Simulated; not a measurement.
# Several settings converged on a (001) slab of NaCl (cut from a parent of space group no. 225; 8 atoms in the cell)

```
NaCl
1.0
    4.00005     0.00000     0.00000
   -4.00005     4.00005     0.00000
    0.00000     0.00000    22.48541
Cl Na
4 4
Cartesian
 -2.00002   2.00002   9.82851
  0.00000   0.00000   7.00000
 -2.00002   2.00002  15.48541
  0.00000   0.00000  12.65690
  0.00000   0.00000   9.82851
 -2.00002   2.00002   7.00000
  0.00000   0.00000  15.48541
 -2.00002   2.00002  12.65690
```

Base method: PBE (plane waves, PAW).

Base settings: basis.ecutwfc = 420 eV; kpoints.mp_grid.grid = 8 8 1; hamiltonian.xc = pbe; hamiltonian.pseudopotentials = {kind: paw} (the program's default PAW files); scf.occupations.method = fermi_dirac; scf.occupations.width = 0.01 eV.

The count of work is k-points × plane waves × bands × iterations; it is no time. 

**The k-point mesh**

Only quantities that move along the ladder and can be compared are tabulated.

| kpoints.mp_grid.grid | free energy less the last step's (meV/atom) | largest difference of a force vector from the last step's (eV/Å) | gap on the mesh (eV) | count of work / last |
|---|---|---|---|---|
| 2 2 1 | 44.40 | 0.037 | 4.843 | 0.038 |
| 3 3 1 | 3.27 | 0.002 | 4.882 | 0.038 |
| 4 4 1 | 0.32 | 0.000 | 4.886 | 0.077 |
| 5 5 1 | 0.04 | 0.000 | 4.887 | 0.077 |
| 6 6 1 | 0.00 | 0.000 | 4.887 | 0.13 |
| 7 7 1 | 0.00 | 0.000 | 4.887 | 0.13 |
| 8 8 1 | 0.00 | 0.000 | 4.887 | 0.19 |
| 10 10 1 | 0.00 | 0.000 | 4.887 | 0.27 |
| 12 12 1 | 0.00 | 0.000 | 4.887 | 0.36 |
| 14 14 1 | 0.00 | 0.000 | 4.887 | 0.46 |
| 16 16 1 | 0.00 | 0.000 | 4.887 | 0.58 |
| 19 19 1 | 0.00 | 0.000 | 4.887 | 0.71 |
| 22 22 1 | 0.00 | 0.000 | 4.887 | 1.0 |

Coarsest kpoints.mp_grid.grid that holds the free energy within 0.5 meV/atom of the last step, with all finer ones: 4 4 1, at 0.077 of the last step's count of work; the step before is off by 3.3 meV/atom.

Coarsest kpoints.mp_grid.grid that holds the forces within 0.005 eV/Å of the last step, with all finer ones: 3 3 1, at 0.038 of the last step's count of work; the step before is off by 0.037 eV/Å.

**The depth of the slab**

On a (001) slab of NaCl (cut from a parent of space group no. 225; 4 atoms in the cell), and deeper slabs.

The mesh stays at the base's, so the ladder's end is converged at best in this setting alone.

Only quantities that move along the ladder and can be compared are tabulated.

```csv
atoms,gap on the mesh (eV),count of work / last
4,4.877,0.099
8,4.887,0.23
12,4.900,0.50
16,4.908,0.68
20,4.911,1.0
```

Smallest size that holds the gap on the mesh within 0.02 eV of the last step, with all finer ones: 12; the step before is off by 0.024 eV.

On the base run: the starting cell has typed, rounded lattice constants, without a prior relaxation at this level. The slab is cut from that crystal, and its faces are unrelaxed. Its lattice was rescaled by up to half a per cent. Spin polarisation is off, though cut faces can carry moments; a gap of a slab can lie between surface states.

Keys are those of the program.
